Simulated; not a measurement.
The structure below was relaxed with r2SCAN, no SOC.

```yaml
crystal:
  lattice:
    - [0.00000, 2.24093, 2.24093]
    - [2.24093, 0.00000, 2.24093]
    - [2.24093, 2.24093, 0.00000]
  atoms:
    - { symbol: C, position: [0.00000, 0.00000, 0.00000] }
    - { symbol: Nb, position: [0.50000, 0.50000, 0.50000] }
```

### Question
Find the space group and the Wyckoff positions.

### Answer
Space group Fm-3m (No. 225); a = b = c = 4.4819 Å, α = β = γ = 90.00°

```json
[
 {"atom": "C", "site": "4a", "symmetry": "m-3m", "x": "0.0000", "y": "0.0000", "z": "0.0000"},
 {"atom": "Nb", "site": "4b", "symmetry": "m-3m", "x": "0.5000", "y": "0.5000", "z": "0.5000"}
]
```

### Question
Describe the coordination.

### Answer
The crystal has 8 atoms in its conventional cell. Lattice parameters: a = b = c = 4.4819 Å, α = β = γ = 90.00°. C has 6 Nb at 2.241 Å (octahedral). Nb sees 6 C at 2.241 Å and 12 Nb at 3.169 Å. (Neighbours: up to the widest gap in distance over summed covalent radii, below 1.35, at either atom; cation-cation and far metal-metal contacts left out.)

Whether these cells are dynamically stable was not tested. The final runs are not spin-polarised. An odd electron count without spin: NbC. The cell was made from TaC by this change: Ta → Nb.
